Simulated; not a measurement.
Start from HgS in the zinc blende structure (space group F-43m, No. 216).

```xyz
2
Lattice="0.0000 2.9379 2.9379 2.9379 0.0000 2.9379 2.9379 2.9379 0.0000" Properties=species:S:1:pos:R:3 pbc="T T T"
Hg     0.0000     0.0000     0.0000
S      1.4690     1.4690     1.4690
```

Cartesian axes are those of the cell as printed.

Calculations: PBEsol, spin-orbit coupling left out.

For the base:

The pressure is 0.0 GPa and the shortest interatomic distance is 2.544 Å. There is no gap at this level: the filled and empty bands touch at Γ.

One thing is altered: the cell is compressed by 2.50 % along z with no lateral relaxation, atoms relaxed at fixed cell.

Predict the new pressure, energy relative to the base and shortest interatomic distance.

The pressure (mean of the normal stresses, compression positive) goes from zero to 1.6 GPa; the energy rises by 3.6 meV/atom; the shortest interatomic distance shrinks by 0.021 Å (2.544 Å → 2.523 Å).

Spin-orbit coupling, missing from the scalar runs, can matter with Hg. The cells carry an imposed strain or load. Whether these cells are dynamically stable was not tested. All final runs are without spin polarisation.
